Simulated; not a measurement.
Take LiFeAs (space group P4/nmm, No. 129; a = 3.728 Å, c = 6.055 Å; weakly magnetic (sensitive to the mesh)) as the base. Axes: x, y, z lie along a, b, c of the conventional cell.

Computed with DFT with PBEsol, PAW potentials and a 420 eV plane-wave cutoff, without spin-orbit coupling.

Before the change:

The pressure is 0.0 GPa and the volume per atom comes out as 14.03 Å³.

Perturbation: biaxial strain +0.62 %, plane normal [001], relaxed out of plane (Cartesian); in-plane vectors clamped, the third vector and the atoms free.

Problem. What does the calculation give for the pressure and volume per atom after the change?

Solution. The pressure (mean of the normal stresses, compression positive) goes from zero to -0.7 GPa; the volume per atom goes up by 0.12 Å³, from 14.03 Å³ to 14.15 Å³.

Other magnetic orders, which the real material may have, were not ruled out. Stability against distortions was not tested. Starting moments died away, wholly or in part, for the base; another magnetic solution may exist.
